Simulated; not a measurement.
Several settings converged on InTe (Fm-3m, 2 atoms in the cell)

```yaml
crystal:
  lattice:
    - [0.00000, 3.10423, 3.10423]
    - [3.10423, 0.00000, 3.10423]
    - [3.10423, 3.10423, 0.00000]
  atoms:
    - { symbol: In, position: [0.00000, 0.00000, 0.00000] }
    - { symbol: Te, position: [0.50000, 0.50000, 0.50000] }
```

Base method: LDA (PW92), default PAW files made with PBE (plane waves).

Base settings: basis.ecutwfc = 420 eV; kpoints.mp_grid.grid = 9 9 9; hamiltonian.xc = lda; hamiltonian.pseudopotentials = {kind: paw} (the program's default PAW files); scf.occupations.method = fermi_dirac; scf.occupations.width = 0.1 eV.

The count of work is k-points × plane waves × bands × iterations; it is no time. 

**The width of Fermi-Dirac smearing**

In this ladder: kpoints.mp_grid.grid = 15 15 15.

Narrow widths need finer meshes than wide ones, so the last steps can hold mesh noise.

Only quantities that move along the ladder and can be compared are tabulated; pressure is left out, as mesh noise can rule it at narrow widths, and forces vanish by symmetry in this rocksalt cell.

| scf.occupations.width | free energy less the last step's (meV/atom) | energy extrapolated to zero width less the last step's (meV/atom) |
|---|---|---|
| 1 eV | -719.22 | 56.40 |
| 0.5 eV | -164.31 | -1.43 |
| 0.3 eV | -56.54 | -4.21 |
| 0.2 eV | -22.37 | -2.19 |
| 0.1 eV | 0.00 | 0.00 |

Widest scf.occupations.width that holds the free energy within 5 meV/atom: not settled: the last two steps still differ by 22 meV/atom, over half the tolerance, so the ladder does not show it.

Widest scf.occupations.width that holds the energy extrapolated to zero width within 2 meV/atom: not settled: the last two steps still differ by 2.2 meV/atom, over half the tolerance, so the ladder does not show it.

The extrapolation to zero width removes most of the smearing's effect on the energy.

**The width of Methfessel-Paxton smearing**

In this ladder: kpoints.mp_grid.grid = 15 15 15; scf.occupations.method = methfessel_paxton.

Narrow widths need finer meshes than wide ones, so the last steps can hold mesh noise.

Only quantities that move along the ladder and can be compared are tabulated; pressure is left out, as mesh noise can rule it at narrow widths, and forces vanish by symmetry.

```tsv
scf.occupations.width	free energy less the last step's (meV/atom)
1 eV	-5.96
0.5 eV	-2.04
0.3 eV	-0.16
0.2 eV	0.20
0.1 eV	0.12
0.05 eV	0.00
```

Widest scf.occupations.width that holds the free energy within 1 meV/atom of the last step, with all finer ones: 0.3 eV; the step before is off by 2.0 meV/atom.

**The mesh under tetrahedron occupations**

In this ladder: scf.occupations.method = tetrahedron; scf.occupations.width = default.

Only quantities that move along the ladder and can be compared are tabulated.

| kpoints.mp_grid.grid | free energy less the last step's (meV/atom) | pressure (GPa) | count of work / last |
|---|---|---|---|
| 4 4 4 | -19.11 | -2.59 | 0.034 |
| 5 5 5 | -25.04 | -2.67 | 0.041 |
| 6 6 6 | 0.25 | -2.45 | 0.065 |
| 7 7 7 | -5.63 | -2.40 | 0.070 |
| 9 9 9 | -4.98 | -2.43 | 0.12 |
| 11 11 11 | -0.95 | -2.45 | 0.20 |
| 14 14 14 | 0.19 | -2.44 | 0.36 |
| 17 17 17 | -0.01 | -2.45 | 0.58 |
| 21 21 21 | 0.00 | -2.46 | 1.0 |

Coarsest kpoints.mp_grid.grid that holds the free energy within 2 meV/atom of the last step, with all finer ones: 11 11 11, at 0.20 of the last step's count of work; the step before is off by 5.0 meV/atom.

Coarsest kpoints.mp_grid.grid that holds the pressure within 0.05 GPa of the last step, with all finer ones: 9 9 9, at 0.12 of the last step's count of work; the step before is off by 0.06 GPa.

Two neighbours can agree and both be off: 7 7 7 and 9 9 9 differ by 0.65 meV/atom in the free energy, yet lie 5.63 and 4.98 meV/atom below the last step.

On the base run: the starting cell comes from a database of computed structures (which also holds hypothetical and non-ambient phases and stackings), without a prior relaxation at this level. Its lattice was rescaled by up to half a per cent. The program's pressure includes its estimate of the finite-basis (Pulay) stress.

Left out of this page: 4 runs of the series outside the window shown, repeating another row's setting, or not comparable.

Keys are those of the program.
